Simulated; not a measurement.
A set of cells, compared by their band gap.

Cell A: GaN (P6₃/mmc), 4 atoms in the cell; this is a hypothetical form with flat layers, held by symmetry, not the wurtzite ground state, k-point mesh 12×12×8 on the run's own vectors.
```yaml
crystal:
  lattice:
    - [3.29450, 0.00000, 0.00000]
    - [-1.64725, 2.85312, 0.00000]
    - [0.00000, 0.00000, 4.71292]
  atoms:
    - { symbol: Ga, position: [0.33333, 0.66667, 0.75000] }
    - { symbol: N, position: [0.66667, 0.33333, 0.75000] }
    - { symbol: Ga, position: [0.66667, 0.33333, 0.25000] }
    - { symbol: N, position: [0.33333, 0.66667, 0.25000] }
```

Cell B: AlN (P6₃/mmc), 4 atoms in the cell; this is the same hypothetical flat-layered form, not wurtzite, k-point mesh 12×12×8 on the run's own vectors.
```yaml
crystal:
  lattice:
    - [3.28471, 0.00000, 0.00000]
    - [-1.64236, 2.84464, 0.00000]
    - [0.00000, 0.00000, 4.12168]
  atoms:
    - { symbol: Al, position: [0.33333, 0.66667, 0.75000] }
    - { symbol: N, position: [0.66667, 0.33333, 0.75000] }
    - { symbol: Al, position: [0.66667, 0.33333, 0.25000] }
    - { symbol: N, position: [0.33333, 0.66667, 0.25000] }
```

All numbers come from an electronic-structure code, plane waves with PAW, the program's default PAW set, cutoff 500 eV. The structures are at rest with r2SCAN+D4; other levels are single points on them. Neutral cells; Fermi-Dirac smearing of at most 0.05 eV in the solids, energies taken to zero width. The lattices are those relaxed with r2SCAN+D4, so at other levels the solids can be strained. Spin-orbit coupling is left out. A dispersion term ran beside these levels; it doesn't touch the electrons. Gaps are highest filled to lowest empty Kohn-Sham level on the run's k-point mesh, states of defects and surfaces included; edges off the mesh make the true gap smaller, and under 0.08 eV counts as none.

Predict the band gap (eV) of each cell with r2SCAN.


```
cell         r2SCAN
----  -------------
A     1.96 (direct)
B     4.10 (direct)
```

With r2SCAN the value of B exceeds that of A.
